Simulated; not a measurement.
Take HgTe in the zinc blende structure (space group F-43m, No. 216; a = 6.651 Å) as the base.

(Cell as relaxed with PBE.)

Levels (PAW): PBE (420 eV, no spin-orbit coupling); r2SCAN (500 eV, no SOC).

Each level relaxes its own structure.

```
base                      PBE    r2SCAN
-------------------  --------  --------
volume per atom      36.77 Å³  35.49 Å³
lattice parameter a   6.651 Å   6.573 Å
band gap                 zero      zero
```

The change: every Hg is replaced by Cd, then cell and atoms are relaxed.

```tsv
quantity	PBE	r2SCAN
electron mass	0.053 mₑ (at Γ)	0.090 mₑ (at Γ)
lattice parameter a	6.618 Å	6.557 Å
band gap	0.59 eV	1.17 eV
hole mass (degenerate bands, along [100])	0.054, 0.57, 0.57 mₑ (at Γ)	0.092, 0.55, 0.55 mₑ (at Γ)
```

PBE's lattice parameter a lies 0.061 Å above r2SCAN's (0.9 %); PBE's band gap lies 0.58 eV below r2SCAN's. Neither level is exact; r2SCAN is the comparison here, not a measurement.

Spin-orbit coupling, missing from the scalar runs, can matter with Hg and Te. Masses are band curvatures over ±0.01 Å⁻¹ around the edge. Whether these cells are dynamically stable was not tested. All final runs are without spin polarisation. The zero gap of HgTe is a property of the material: it is a semimetal with an inverted band order, whose highest filled and lowest empty bands touch at Γ.
